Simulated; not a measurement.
**SnS (Pnma): band-edge transport data**

```
SnS
1.0
   10.90519     0.00000     0.00000
    0.00000     3.95271     0.00000
    0.00000     0.00000     4.11340
Sn S
4 4
Cartesian
  6.73022   0.98818   1.67189
  4.17497   2.96453   2.44151
  9.62756   2.96453   3.72859
  1.27762   0.98818   0.38481
  3.87395   0.98818   0.09991
  7.03124   2.96453   4.01349
  1.57864   2.96453   2.15661
  9.32655   0.98818   1.95679
```

These are PBEsol+D3BJ, rigid bands (plane waves, PAW, scalar-relativistic) values and carry that method's errors. How the cell was made: cell and atoms relaxed with PBEsol+d3bj.

* **band gap**: 0.30 eV
* **electron conductivity mass (300 K, dilute)**: 0.069 (x), 0.40 (y), 1.02 (z) mₑ
* **hole conductivity mass (300 K, dilute)**: 0.91 (x), 0.088 (y), 0.133 (z) mₑ
* **effective density of states N_c (300 K)**: 1.2e19 cm⁻³
* **effective density of states N_v (300 K)**: 5.6e18 cm⁻³
* **density-of-states mass, electrons**: 0.61 mₑ
* **density-of-states mass, holes**: 0.37 mₑ
* **Seebeck coefficient, n-type 1e19 cm⁻³, 300 K**: -268 μV/K
* **best n-type power factor at 300 K for τ = 10 fs (best axis; densities from 1e16 to 1e21 cm⁻³ tried, whether or not they can be reached)**: 23 μW/(cm·K²) at 3e20 cm⁻³
* **Seebeck coefficient, p-type 1e19 cm⁻³, 300 K**: 197 μV/K
* **best p-type power factor at 300 K for τ = 10 fs (best axis; densities from 1e16 to 1e21 cm⁻³ tried, whether or not they can be reached)**: 17.7 μW/(cm·K²) at 1e20 cm⁻³

Rigid bands; masses and Seebeck coefficients take one relaxation time τ for all states and one kind of carrier; polarons and phonon drag are left out. Spin-orbit coupling is left out; where it splits the top of the valence band, N_v and the p-type Seebeck coefficient come out somewhat high without it. Geometry: cell and atoms relaxed with PBEsol+D3(BJ).

PBEsol with a dispersion correction tends to overbind, so the cell can be several per cent short, in bad cases over ten, which in layered crystals such as SnS usually narrows the gap.
